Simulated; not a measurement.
The parent structure is Na in the bcc (W type) structure (space group Im-3m, No. 229).

```cif
data_Na
_chemical_formula_sum 'Na1'
_space_group_name_H-M_alt 'P 1'
_space_group_IT_number 1
_cell_length_a 3.65661
_cell_length_b 3.65661
_cell_length_c 3.65661
_cell_angle_alpha 109.471
_cell_angle_beta 109.471
_cell_angle_gamma 109.471
loop_
_space_group_symop_operation_xyz
  'x, y, z'
loop_
_atom_site_label
_atom_site_type_symbol
_atom_site_fract_x
_atom_site_fract_y
_atom_site_fract_z
_atom_site_occupancy
Na1 Na 0.00000 0.00000 0.00000 1
```

The other end (x = 1) is K in the bcc (W type) structure (space group Im-3m, No. 229): 76.31 Å³/atom, gap zero.

Calculations: Kohn–Sham DFT with the r2SCAN functional, run with PAW and 500 eV plane waves, no SOC, earlier PAW set.

For the base:

Volume per atom: 37.64 Å³

It is then changed as follows: a fraction x = 0.75 of the Na sites is given to K, ordered in a cell of 4 atoms (starting symmetry Immm) and fully relaxed.

Starting cell:

```yaml
crystal:
  lattice:
    - [0.00000, 0.00000, -5.10817]
    - [-5.10817, 5.10817, 0.00000]
    - [7.66225, 2.55408, 2.55408]
  atoms:
    - { symbol: K, position: [0.00000, 0.00000, 0.00000] }
    - { symbol: K, position: [0.50000, 0.50000, 0.00000] }
    - { symbol: K, position: [0.25000, 0.75000, 0.50000] }
    - { symbol: Na, position: [0.75000, 0.25000, 0.50000] }
```

Problem. Predict the new mixing energy and volume per atom.

Solution. The mixing energy comes out as +0.02 eV/atom (to 0.01 eV only: unlike meshes or grids); the volume per atom goes up by 27.88 Å³ to 65.52 Å³.

Each cell is one ordered arrangement of few atoms, which overstates ordering effects compared with a random alloy. Whether these cells are dynamically stable was not tested.
